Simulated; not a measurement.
```
CELL_PARAMETERS angstrom
      3.85925     0.00000     0.00000
     -1.92963     3.34221     0.00000
      0.00000     0.00000    12.67493
ATOMIC_POSITIONS crystal
  Si 0.00000 0.00000 0.99965
  Si 0.00000 0.00000 0.18785
  Si 0.66667 0.33333 0.25049
  Si 0.66667 0.33333 0.43701
  Si 0.33333 0.66667 0.49965
  Si 0.33333 0.66667 0.68785
  Si 0.66667 0.33333 0.75049
  Si 0.66667 0.33333 0.93701
```

Values marked by level come from PBE (plane waves to 420 eV, PAW); HSE06 (plane waves to 420 eV, PAW). Geometries and values that name no level are of the first. No spin–orbit coupling; PBE gaps are too small against experiment. Its k-point mesh 9×9×3, Fermi–Dirac width 0.01 eV. HSE06 ran on meshes of its own (6×6×2); its edges and gaps are taken over the mesh and over extra points off it, mostly where PBE has its edges.

Task: Which polytype is this, and how does it compare with the cubic form?

Result: Si 4H (hchc), stacking ACBC, hexagonality 50 %, space group P6_3/mmc (a stacking that need not occur in nature); +3.6 meV/atom against 3C, layer spacing over a = 0.8211 (ideal 0.8165), HSE06 gap 1.15 eV.
